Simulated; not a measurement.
Functionals compared on N on the 1x1 (0001) surface of hcp Ti, one in a 2x2 cell, started at the site 'bridge Ti-Ti (span 2.9 Å)', in the program (plane waves, PAW). The structure was relaxed with PBE; the other rows are single points on it, each with its references at the same level. Cutoff 420 eV (500 eV for r2SCAN).

Set-up: 17 atoms, 6.8 Å thick at the start under the adsorbate (thin: gaps and levels are the slab's own); mesh 6x6x1; 0.1 eV smearing; dipole correction on; 8 atoms held, the rest relaxed; symmetry of the start imposed; no spin, no spin-orbit, no U, no dispersion correction. At the end it is bonded to 3 Ti. In PBE it is, or lies within 0.03 eV of, the lowest of the starts that converged. These notes are the PBE run's. Adsorption energies are against ½ N2(g). A negative adsorption energy means that the adsorbate is more stable on the surface than in its reference.

| functional | adsorption energy (eV) | work function of the top face (eV) | change of the work function (eV) | rough cost of the single point |
|---|---|---|---|---|
| PBE | -2.83 | 4.60 | 0.21 | – |
| RPBE | ? | ? | ? | about 2.3 core-minutes (a rough figure) |
| r2SCAN | -3.27 | 4.67 | 0.15 | roughly 5 core-minutes |

### Question
Complete the blanks.

### Answer

- RPBE, adsorption energy (eV): -2.60
- RPBE, work function of the top face (eV): 4.46
- RPBE, change of the work function (eV): 0.17

The program is a first-principles code.
